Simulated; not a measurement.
## Response to strain in CsPbBr3

Take CsPbBr3 in the cubic perovskite structure (space group Pm-3m, No. 221; a = 5.8721 Å) as the base.

Strains are applied to the cell and any free atomic positions relax.

Computed with plane-wave PAW DFT at the PBEsol level (unnamed code 420 eV), scalar-relativistic without spin-orbit coupling.

```
isotropic strain (%)  band gap (eV)
--------------------  -------------
0                              1.43
0.6                            1.50
1.2                            1.57
1.8                            1.64
2.4                               ?
3                              1.76
```

Question: Fit E_g = E₀ + Dε (ε in %) to the rows shown and predict the withheld row.

Answer: Least squares on the printed values gives E₀ = 1.43 eV, D = 110 meV per % of strain (largest residual 0.01 eV); this predicts 1.70 eV, and the run gives 1.70 eV, in agreement.

Spin-orbit coupling, missing from the scalar runs, can matter with Pb. No phonon test of stability was made. Many cubic perovskites are stable only at high temperature; tilts and polar distortions were not tested. This is not the structure that CsPbBr3 has at room temperature and ambient pressure.
